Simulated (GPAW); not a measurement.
Converging the k-point mesh at a smearing width of 0.05 eV: Be (P-3m1, 2 atoms in the cell)

```xyz
2
Lattice="1.1393 -1.9733 0.0000 1.1393 1.9733 0.0000 0.0000 0.0000 3.5621" Properties=species:S:1:pos:R:3 pbc="T T T"
Be     1.1393     0.6578     0.9405
Be     1.1393    -0.6578     2.6716
```

Computed with PBE, GPAW PAW datasets PBE (gpaw-data 1.0.1) (plane waves; GPAW).

Base settings: mode = pw; ecut = 850 eV; xc = PBE; kpts = 8 8 5; mesh shift (steps) = 0 0 0; occupations.name = fermi-dirac; occupations.width = 0.1 eV; nbands = -10; convergence.density = 1e-05 e/electron; convergence.energy = 1e-05 eV/electron.

In this ladder: occupations.width = 0.05 eV.

The second cell is the first with its lattice scaled by 0.98.

Only quantities that move along the ladder and can be compared are tabulated.

The count of work is k-points × plane waves × bands × iterations; it is no time. 

The starting cell has typed, rounded lattice constants, without a prior relaxation at this level. Its lattice was rescaled by up to half a per cent. One atom was moved a little off its site on purpose. Without a gap this mesh is coarse (it stands for a supercell whose shortest vector is 18 Å).

| kpts | free energy less the last step's (meV/atom) | energy of the compressed cell less the first (meV/atom) | pressure (GPa) | largest difference of a force vector from the last step's (eV/Å) | count of work / last |
|---|---|---|---|---|---|
| 6 6 3 | 52.76 | 14.38 | 0.86 | 0.029 | 0.0056 |
| 7 7 4 | 54.32 | 15.07 | 1.09 | 0.011 | 0.0092 |
| 8 8 5 | 7.74 | 12.76 | 0.34 | 0.005 | 0.013 |
| 10 10 6 | 11.99 | 13.56 | 0.60 | 0.008 | 0.024 |
| 12 12 7 | -4.77 | 12.51 | 0.27 | 0.004 | 0.037 |
| 15 15 8 | 0.78 | 12.61 | 0.30 | 0.003 | 0.063 |
| 18 18 10 | 2.12 | 12.69 | 0.33 | 0.001 | 0.11 |
| 22 22 12 | -0.13 | 12.67 | 0.32 | 0.000 | 0.19 |
| 26 26 15 | -1.08 | 12.68 | 0.32 | 0.000 | 0.31 |
| 32 32 18 | 0.17 | 12.70 | 0.33 | 0.001 | 0.56 |
| 39 39 22 | 0.00 | 12.70 | 0.33 | 0.000 | 1.0 |

Coarsest kpts that holds the free energy within 1 meV/atom of the last step, with all finer ones: 32 32 18; the step before is off by 1.1 meV/atom.

Coarsest kpts that holds the energy of the compressed cell less the first within 0.5 meV/atom of the last step, with all finer ones: 12 12 7, at 0.037 of the last step's count of work; the step before is off by 0.85 meV/atom.

Coarsest kpts that holds the pressure within 0.1 GPa of the last step, with all finer ones: 12 12 7, at 0.037 of the last step's count of work; the step before is off by 0.27 GPa.

The energy difference between the two cells stays within 1 meV/atom of the last step's from 8 8 5 on, the total only from 32 32 18 on: much of the error is common to both cells and cancels.
